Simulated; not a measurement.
Subject: the formation energy of Ti2C3 (Fm-3) from the elements. Reaction: 3 C (graphite) + 2 Ti (hcp) → Ti2C3 (Fm-3). Negative: the products are lower in energy. The value is per atom of the solid.

Ti2C3 (Fm-3), 20 atoms in the cell; this is a structure built by hand that this text hasn't matched to a measured one; spin state with PBE: run without spin, k-point mesh 5×5×5 on the run's own vectors.
```xyz
20
Lattice="0.0000 5.1790 5.1790 5.1790 0.0000 5.1790 5.1790 5.1790 0.0000" Properties=species:S:1:pos:R:3 pbc="T T T"
Ti     6.7644     6.7644     3.5936
Ti     6.7644     6.7644     6.7644
Ti     3.5936     6.7644     3.5936
Ti     3.5936     6.7644     6.7644
Ti     6.7644     3.5936     3.5936
Ti     6.7644     3.5936     6.7644
Ti     3.5936     3.5936     3.5936
Ti     3.5936     3.5936     6.7644
C      5.8487     7.7283     5.1790
C      4.5093     7.7283     5.1790
C      5.8487     2.6297     5.1790
C      4.5093     2.6297     5.1790
C      7.7283     5.1790     4.5093
C      7.7283     5.1790     5.8487
C      2.6297     5.1790     4.5093
C      2.6297     5.1790     5.8487
C      5.1790     5.8487     2.6297
C      5.1790     4.5093     2.6297
C      5.1790     5.8487     7.7283
C      5.1790     4.5093     7.7283
```

C (graphite, P6₃/mmc), 4 atoms in the cell, k-point mesh 18×18×6 on the run's own vectors. Conventional cell: a = 2.465 Å, b = 2.465 Å, c = 6.742 Å, α = 90.00°, β = 90.00°, γ = 120.00°.

Ti (hcp, P6₃/mmc), 2 atoms in the cell; spin state with PBE: run without spin, k-point mesh 24×24×14 on the run's own vectors. Conventional cell: a = 2.8870 Å, b = 2.8870 Å, c = 4.5768 Å, α = 90.00°, β = 90.00°, γ = 120.00°.

All numbers come from an electronic-structure code, plane waves with PAW, the program's default PAW set, cutoff 420 eV, 500 eV for r2SCAN. The structures are at rest with PBE+D3(BJ); other levels are single points on them. Neutral cells; Fermi-Dirac smearing of at most 0.10 eV in the solids, energies taken to zero width. The lattices are those relaxed with PBE+D3(BJ), so at other levels the solids can be strained, which adds to the spread. Larger cells are relaxed from a start prepared with the learned potential CHGNet, on a coarser mesh till forces fall under 0.03 eV/Å, which some starts already meet. A dispersion term (D3(BJ), or D4 for r2SCAN) was computed beside these levels and is taken off wherever the name lacks it. Nuclei at rest; no vibrational terms. The structures are the rest points that the relaxations reached, not proven lowest.

### Question
Predict the value from PBE+D3(BJ).

### Answer
0.78 eV/atom, for 3 C (graphite) + 2 Ti (hcp) → Ti2C3 (Fm-3).

### Question
List the value at the remaining levels and say how far they part.

### Answer
```json
[
 {"Method": "PBE", "value (eV/atom)": "0.72", "less PBE+D3(BJ)": "-0.06"},
 {"Method": "r2SCAN+D4", "value (eV/atom)": "0.67", "less PBE+D3(BJ)": "-0.11"}
]
```

The levels shown span 0.11 eV/atom, from r2SCAN+D4 (0.67) to PBE+D3(BJ) (0.78).
